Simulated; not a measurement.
## NaF: response to strain

The parent structure is NaF in the rock salt structure (space group Fm-3m, No. 225; a = 4.701 Å). Axes: x, y, z lie along the cube axes.

Strains are applied to the cell and any free atomic positions relax; under biaxial strain the out-of-plane vector relaxes too.

Level of theory: PBE (plane waves to 420 eV, PAW, without spin-orbit coupling).

Notes on the quantities. pressure: mean of the normal stresses, compression positive.

| change | volume per atom | pressure |
|---|---|---|
| base | 12.99 Å³ | 0.00 GPa |
| biaxial strain −2.50 %, plane normal [111], relaxed out of plane | 12.55 Å³ | 1.63 GPa |
| biaxial strain −2.08 %, plane normal [111], relaxed out of plane | ? | 1.34 GPa |
| biaxial strain −1.67 %, plane normal [111], relaxed out of plane | 12.70 Å³ | 1.06 GPa |
| biaxial strain −1.25 %, plane normal [111], relaxed out of plane | 12.77 Å³ | 0.78 GPa |
| biaxial strain −0.42 %, plane normal [111], relaxed out of plane | 12.91 Å³ | 0.26 GPa |
| biaxial strain +0.42 %, plane normal [111], relaxed out of plane | 13.06 Å³ | -0.25 GPa |
| biaxial strain +0.83 %, plane normal [111], relaxed out of plane | 13.13 Å³ | -0.48 GPa |
| biaxial strain +1.25 %, plane normal [111], relaxed out of plane | ? | -0.72 GPa |
| biaxial strain +1.67 %, plane normal [111], relaxed out of plane | 13.28 Å³ | -0.94 GPa |

**Question.** What belongs in the blanks?

**Answer.** 
- biaxial strain −2.08 %, plane normal [111], relaxed out of plane, volume per atom: 12.62 Å³
- biaxial strain +1.25 %, plane normal [111], relaxed out of plane, volume per atom: 13.20 Å³

No phonon test of stability was made.

The program is a first-principles code.
